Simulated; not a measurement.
Response to strain in KZnF3

The parent structure is KZnF₃ in the cubic perovskite structure (space group Pm-3m, No. 221).

```
CELL_PARAMETERS angstrom
      4.05228     0.00000     0.00000
      0.00000     4.05228     0.00000
      0.00000     0.00000     4.05228
ATOMIC_POSITIONS crystal
  K  0.00000 0.00000 0.00000
  Zn 0.50000 0.50000 0.50000
  F  0.50000 0.00000 0.50000
  F  0.00000 0.50000 0.50000
  F  0.50000 0.50000 0.00000
```

Cartesian axes are those of the cell as printed.

Strains are applied to the cell and any free atomic positions relax; under biaxial strain the out-of-plane vector relaxes too.

The values are results of an electronic-structure code, PBEsol, PAW, cutoff 420 eV, no SOC, not measurements.

Notes on the quantities. energy relative to the base: free energy F.

```json
[
 {"case": "base", "band gap": "3.71 eV", "ratio −ε⊥/ε∥": "–", "gap character": "–", "energy relative to the base": "0 meV/atom", "smallest direct gap": "5.52 eV"},
 {"case": "biaxial strain −3.00 %, plane normal [001], relaxed out of plane", "band gap": "3.63 eV", "ratio −ε⊥/ε∥": "0.85", "gap character": "indirect, A → Γ", "energy relative to the base": "+12 meV/atom", "smallest direct gap": "5.78 eV"},
 {"case": "biaxial strain −2.40 %, plane normal [001], relaxed out of plane", "band gap": "3.65 eV", "ratio −ε⊥/ε∥": "0.83", "gap character": "indirect, A → Γ", "energy relative to the base": "+7.8 meV/atom", "smallest direct gap": "5.73 eV"},
 {"case": "biaxial strain −1.80 %, plane normal [001], relaxed out of plane", "band gap": "3.66 eV", "ratio −ε⊥/ε∥": "0.82", "gap character": "indirect, M → Γ", "energy relative to the base": "+4.3 meV/atom", "smallest direct gap": "5.69 eV"},
 {"case": "biaxial strain −0.60 %, plane normal [001], relaxed out of plane", "band gap": "3.70 eV", "ratio −ε⊥/ε∥": "–", "gap character": "indirect, A → Γ", "energy relative to the base": "+0.5 meV/atom", "smallest direct gap": "5.58 eV"}
]
```

Stability against distortions was not tested. Many cubic perovskites are stable only at high temperature; tilts and polar distortions were not tested. k-point labels follow each cell's own Brillouin zone.
